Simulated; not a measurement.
Functionals compared on the (211) surface of bcc K in its 1x1 cell, outermost plane spacing 2.16 Å in the ideal cut, in the program (plane waves, PAW). The structure was relaxed with PBE; the other rows are single points on it, each with its references at the same level. The relaxation moved atoms by up to 0.58 Å, inner planes included, and left wide and narrow plane spacings in turn: this thin slab no longer has the bcc stacking. The surface energies, taken against bcc K, include that change of structure (PBE gives 0.12 J/m² for the unrelaxed bcc cut). Cutoff 420 eV (500 eV for r2SCAN).

Set-up: 6 atoms, 10.8 Å thick at the start; mesh 8x5x1; 0.1 eV smearing; dipole correction on; all atoms relaxed; symmetry of the start imposed; no spin, no spin-orbit, no U. These notes are the PBE run's.

```csv
functional,surface energy (J/m²),work function of the top face (eV),rough cost of the single point
PBE,0.11,2.30,–
LDA,0.13,2.43,about 40 core-seconds (a rough figure)
PBEsol,0.13,2.31,around 30 core-seconds (rough)
RPBE,0.10,2.23,about 30 core-seconds (a rough figure)
r2SCAN,0.13,2.28,roughly 90 core-seconds
```

The program is an electronic-structure code.
